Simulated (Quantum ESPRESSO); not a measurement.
Quantum ESPRESSO run on Mo₆IrRu (P1, 8 atoms in the cell): self-consistent single point.

Method: LDA (PZ), GBRV 1.5 ultrasoft (LDA) pseudopotentials (plane waves; Quantum ESPRESSO).

The change in words: atoms moved at random. Reference geometry:
```xyz
8
Lattice="5.0779 0.0000 0.0000 0.0000 5.0779 0.0000 0.0000 0.0000 5.0779" Properties=species:S:1:pos:R:3 pbc="T T T"
Mo     0.0000     2.5390     3.8123
Mo     0.0000     2.5390     1.2656
Mo     3.8123     0.0000     2.5390
Mo     1.2656     0.0000     2.5390
Mo     2.5390     3.8123     0.0000
Mo     2.5390     1.2656     0.0000
Ru     0.0000     0.0000     0.0000
Ir     2.5390     2.5390     2.5390
```

Reference input (self-consistent single point, DFT, LDA (PZ), plane waves, GBRV 1.5 ultrasoft (LDA) pseudopotentials): ecutwfc = 40 Ry; ecutrho = 320 Ry; occupations = smearing; smearing = gaussian; degauss = 0.019992 Ry; potentials = {Mo: mo_lda_v1.uspp.F.UPF, Ru: ru_lda_v1.2.uspp.F.UPF, Ir: ir_lda_v1.2.uspp.F.UPF}; K_POINTS = automatic 5 5 5 0 0 0; conv_thr = 1e-10 Ry; mixing_beta = 0.3. This run's input differs from it in these lines:

```diff
@@ -9,4 +9,3 @@
 &system
- ibrav = 1
- A = 5.07794200
+ ibrav = 0
  nat = 8
@@ -28,12 +27,16 @@
 ATOMIC_POSITIONS crystal
-Mo    0.00000000    0.50000000    0.75076000
-Mo    0.00000000    0.50000000    0.24924000
-Mo    0.75076000    0.00000000    0.50000000
-Mo    0.24924000    0.00000000    0.50000000
-Mo    0.50000000    0.75076000    0.00000000
-Mo    0.50000000    0.24924000    0.00000000
-Ru    0.00000000    0.00000000    0.00000000
-Ir    0.50000000    0.50000000    0.50000000
+Mo   -0.00393600    0.49560400    0.75415800
+Mo    0.01809000    0.49718500    0.25937200
+Mo    0.75785000   -0.00898200    0.48080900
+Mo    0.24874200    0.00647300    0.49460300
+Mo    0.49989900    0.76308300    0.00719200
+Mo    0.49252600    0.25875700   -0.00441000
+Ru   -0.00523600   -0.00969400    0.00738100
+Ir    0.49206500    0.49757500    0.50089500
 K_POINTS automatic
 5 5 5  0 0 0
+CELL_PARAMETERS angstrom
+   5.07794200     0.00000000     0.00000000
+   0.00000000     5.07794200     0.00000000
+   0.00000000     0.00000000     5.07794200
```

The program printed (abridged):

```
     Self-consistent Calculation

     iteration #  1     ecut=    40.00 Ry     beta= 0.30

     negative rho (up, down):  3.748E-01 0.000E+00

     total energy              =   -1210.28629091 Ry
     estimated scf accuracy    <       8.62822094 Ry

     iteration #  2     ecut=    40.00 Ry     beta= 0.30

     negative rho (up, down):  3.876E-01 0.000E+00

     total energy              =   -1212.00888446 Ry
     estimated scf accuracy    <      16.52353807 Ry

     iteration #  3     ecut=    40.00 Ry     beta= 0.30

     negative rho (up, down):  3.907E-01 0.000E+00

     total energy              =   -1213.14234869 Ry
     estimated scf accuracy    <       2.62161401 Ry

   [... 18 blocks of this kind left out ...]

     iteration # 22     ecut=    40.00 Ry     beta= 0.30

     negative rho (up, down):  3.781E-01 0.000E+00

     total energy              =   -1213.25605788 Ry
     estimated scf accuracy    <          3.3E-10 Ry

     iteration # 23     ecut=    40.00 Ry     beta= 0.30

     negative rho (up, down):  3.781E-01 0.000E+00
     End of self-consistent calculation

     the Fermi energy is    19.7586 ev

!    total energy              =   -1213.25605788 Ry
     estimated scf accuracy    <          1.6E-11 Ry
     smearing contrib. (-TS)   =      -0.02739059 Ry
     internal energy E=F+TS    =   -1213.22866729 Ry

     convergence has been achieved in  23 iterations

     negative rho (up, down):  3.781E-01 0.000E+00

     Forces acting on atoms (cartesian axes, Ry/au):

     atom    1 type  1   force =     0.00076969    0.00546435    0.01000282
     atom    2 type  1   force =    -0.02299794   -0.00343868   -0.01940604
     atom    3 type  1   force =    -0.01521246    0.01130096    0.01767319
     atom    4 type  1   force =     0.00634589   -0.01247444    0.01317021
     atom    5 type  1   force =    -0.00208146   -0.01232471   -0.01477684
   [... lines left out ...]
     Total force =     0.058484     Total SCF correction =     0.000003
   [... lines left out ...]

     negative rho (up, down):  3.781E-01 0.000E+00
          total   stress  (Ry/bohr**3)                   (kbar)     P=     -246.03
  -0.00164772   0.00002563   0.00002660         -242.39        3.77        3.91
   0.00002563  -0.00170951  -0.00001079            3.77     -251.48       -1.59
   0.00002660  -0.00001079  -0.00166022            3.91       -1.59     -244.23

   JOB DONE.
```

The run converged in 23 iterations. Against the reference run the free energy goes up by 16.7 meV/atom, the pressure goes from -25.55 to -24.60 GPa and the largest force goes from 0.045 to 0.779 eV/Å.

The starting cell comes from a database of computed structures (which also holds hypothetical and non-ambient phases and stackings), without a prior relaxation at this level. Its lattice was rescaled by a random factor within 2.5 % of one. For this run, on top of that: atoms moved at random. Spin polarisation is off. With a pressure of about -25 GPa the cell is away from its equilibrium volume at this level.

Cost on one core of a shared machine: roughly 6 min.
